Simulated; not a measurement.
```xyz
10
Lattice="4.7004 0.0000 0.0000 -2.3502 4.0707 0.0000 0.0000 0.0000 19.2312" Properties=species:S:1:pos:R:3 pbc="T T T"
Hg     0.0000     0.0000     0.0033
Te     0.0000     0.0000     2.8930
Hg     0.0000     5.4276     3.8557
Te     0.0000     5.4276     6.7332
Hg     0.0000     2.7138     7.6943
Te     0.0000     2.7138    10.5738
Hg     0.0000     0.0000    11.5349
Te     0.0000     0.0000    14.4139
Hg     0.0000     5.4276    15.3775
Te     0.0000     5.4276    18.2687
```

Levels used, each named beside its values: PBE (plane waves to 420 eV, PAW); HSE06 (plane waves to 420 eV, PAW). Geometries and values that name no level are of the first. Scalar-relativistic, without spin–orbit coupling; with elements this heavy it can move edges by tenths of an eV. Its k-point mesh 12×12×3, Fermi–Dirac width 0.01 eV. HSE06 ran on meshes of its own (6×6×2); its edges and gaps are taken over the mesh and over extra points off it, mostly where PBE has its edges.

Question: Which polytype is this, and how does it compare with the cubic form?

Answer: HgTe 5H (hccch), stacking ACBAC, hexagonality 40 %, space group P3m1 (a stacking that need not occur in nature); +3.5 meV/atom against 3C, layer spacing over a = 0.8183 (ideal 0.8165), PBE gap 0.00 eV, HSE06 gap 0.00 eV.
